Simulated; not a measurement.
The parent structure is ZrSe₂ in the CdI2 type structure (space group P-3m1, No. 164; layered, stacked along the Cartesian z axis).

```yaml
crystal:
  lattice:
    - [3.78852, 0.00000, 0.00000]
    - [-1.89426, 3.28095, 0.00000]
    - [0.00000, 0.00000, 6.18210]
  atoms:
    - { symbol: Zr, position: [0.00000, 0.00000, 0.00000] }
    - { symbol: Se, position: [0.33333, 0.66667, 0.25371] }
    - { symbol: Se, position: [0.66667, 0.33333, 0.74629] }
```

The values are results of DFT with r2SCAN+rVV10, PAW potentials and a 500 eV plane-wave cutoff, no spin-orbit coupling, not measurements.

Base values:

| Item | Value |
|---|---|
| Band gap | 0.59 eV |
| In-plane lattice parameter a | 3.789 Å |

Modification: a free-standing slab of 1 layer (3 atoms, 3 a layer) is cut normal to the stacking axis, with 15 Å of vacuum and the in-plane cell relaxed.

Task: Predict the new band gap, excess energy per area of both faces, gap character and in-plane lattice parameter a.

Result: The band gap goes up by 0.245 eV (0.59 eV → 0.84 eV); the excess energy per area of both faces (slab less bulk energy over the cell's area: twice a surface energy) comes out as 0.30 J/m²; the gap character amounts to indirect, Γ → M; the in-plane lattice parameter a goes up by 0.0037 Å to 3.792 Å.

Slab and bulk use different k-meshes, which limits the precision of the excess energy. No phonon test of stability was made.
